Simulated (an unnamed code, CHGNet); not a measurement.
## Equilibrium lattice constant a of cubic perovskite CsPbCl3 (cubic high-temperature phase) at several levels of theory

No measured value is used here.

```tsv
level (code)	value (Å)
CHGNet-r²SCAN (CHGNet)	5.705
LDA (unnamed code)	5.521
PBE (unnamed code)	?
PBE-D4 (unnamed code)	5.677
PBE0 (unnamed code)	5.705
```

Question: Complete the blanks.

Answer: 
- PBE (unnamed code), value (Å): 5.736

Density-functional levels without +SOC have no spin–orbit coupling. CHGNet-r²SCAN, LDA, PBE, PBE-D4, PBE0: the relaxation could not lower the start's symmetry, so the cell can be a saddle point above a distorted one. PBE-D4: a distance in the relaxed cell lies near a switch of the dispersion term, which can shift the lattice constant. Cutoffs and k meshes differ between the levels. The unnamed code's density-functional and Hartree–Fock values are scalar-relativistic unless marked +SOC, with PAW data made under PBE.

Machine-learned potentials (CHGNet-r²SCAN) are trained on DFT data, which may include these solids.
